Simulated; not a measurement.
Band structure of a (111) slab of TiPbO3 (cut from a parent of space group no. 99; 15 atoms in the cell).

```
CELL_PARAMETERS angstrom
      5.60173     0.00000     0.00000
      2.80086     5.19551     0.00000
      0.00000     0.00000    15.98040
ATOMIC_POSITIONS crystal
  Ti 0.38212 0.38567 0.39795
  Ti 0.02743 0.09504 0.54253
  Ti 0.67274 0.80442 0.68712
  Pb 0.04489 0.06012 0.33160
  Pb 0.69020 0.76950 0.47618
  Pb 0.33551 0.47887 0.62077
  O  0.59080 0.46830 0.31288
  O  0.09080 0.46830 0.31288
  O  0.59022 0.96945 0.31312
  O  0.23611 0.17768 0.45747
  O  0.73611 0.17768 0.45747
  O  0.23553 0.67883 0.45770
  O  0.88142 0.88706 0.60205
  O  0.38142 0.88706 0.60205
  O  0.88084 0.38821 0.60229
```

Method of the run: PBE, PAW files (plane waves).

Settings: kpoints.mp_grid.grid = 4 4 1; hamiltonian.xc = pbe; hamiltonian.pseudopotentials = {kind: paw} (the program's default PAW files); scf.occupations.method = methfessel_paxton; scf.occupations.width = 0.272 eV; kpoints.band_path.npoints = 6.

The starting cell comes from a database of computed structures (which also holds hypothetical and non-ambient phases and stackings), without a prior relaxation at this level. The slab is cut from that crystal, and its faces are unrelaxed. Its lattice was rescaled in the plane by a random factor within 2.5 % of one. Spin-orbit coupling is off. Spin polarisation is off, so a magnetic state, if there is one, cannot be reached. The two faces of this cut differ, and no dipole correction was used.

In fractions of the reciprocal lattice vectors, the points are X (-0.645, -0.323, 0), A1 (-0.355, -0.677, 0) and Y (0, -0.5, 0). X and A1 are equivalent by time reversal, so their levels agree.

Levels in eV from the Fermi level, bands 63 to 70:
```json
[
 {"point": "Γ", "63": "-0.34", "64": "-0.18", "65": "-0.07", "66": "0.08", "67": "0.10", "68": "0.18", "69": "0.18", "70": "0.23"},
 {"point": "X", "63": "-0.56", "64": "-0.40", "65": "-0.13", "66": "-0.02", "67": "0.01", "68": "0.02", "69": "0.15", "70": "0.39"},
 {"point": "A1", "63": "-0.56", "64": "-0.40", "65": "-0.13", "66": "-0.02", "67": "0.01", "68": "0.02", "69": "0.15", "70": "0.39"},
 {"point": "Y", "63": "-0.63", "64": "-0.48", "65": "-0.38", "66": "-0.05", "67": "0.07", "68": "0.15", "69": "0.24", "70": "0.31"}
]
```

Bands cross the Fermi level along this path, so the cell is metallic at this level.

Keys are those of the program.
